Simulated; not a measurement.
Band structure of W₂C (P-3m1, 3 atoms in the cell).

```yaml
crystal:
  lattice:
    - [3.10167, 0.00000, 0.00000]
    - [-1.55084, 2.68613, 0.00000]
    - [0.00000, 0.00000, 4.72662]
  atoms:
    - { symbol: W, position: [0.33333, 0.66667, 0.74633] }
    - { symbol: W, position: [0.66667, 0.33333, 0.25367] }
    - { symbol: C, position: [0.00000, 0.00000, 0.00000] }
```

Computed with PBE, PAW files (plane waves).

Settings: basis.ecutwfc = 420 eV; kpoints.mp_grid.grid = 10 10 6; hamiltonian.xc = pbe; hamiltonian.pseudopotentials = {kind: paw} (the program's default PAW files); scf.occupations.method = gaussian; scf.occupations.width = 0.1 eV; kpoints.band_path.npoints = 8.

The starting cell comes from a database of computed structures (which also holds hypothetical and non-ambient phases and stackings), without a prior relaxation at this level. Its lattice was rescaled by a random factor within 2.5 % of one. Spin-orbit coupling is off. Spin polarisation is off.

Levels in eV from the Fermi level, bands 13 to 19:
```csv
point,13,14,15,16,17,18,19
Γ,-3.96,-1.38,-1.27,-1.27,-1.00,-1.00,0.56
M,-5.18,-3.31,-1.71,1.34,2.18,2.48,2.91
K,-4.08,-3.40,-3.40,0.90,0.90,2.17,2.20
A,-3.09,-2.71,-2.17,-2.17,1.01,1.01,1.58
L,-3.91,-2.57,-2.41,-0.44,0.29,1.94,2.48
H,-2.91,-2.65,-2.65,-0.38,0.52,0.52,3.24
```

Bands cross the Fermi level along this path, so the cell is metallic at this level.

Keys are those of the program.
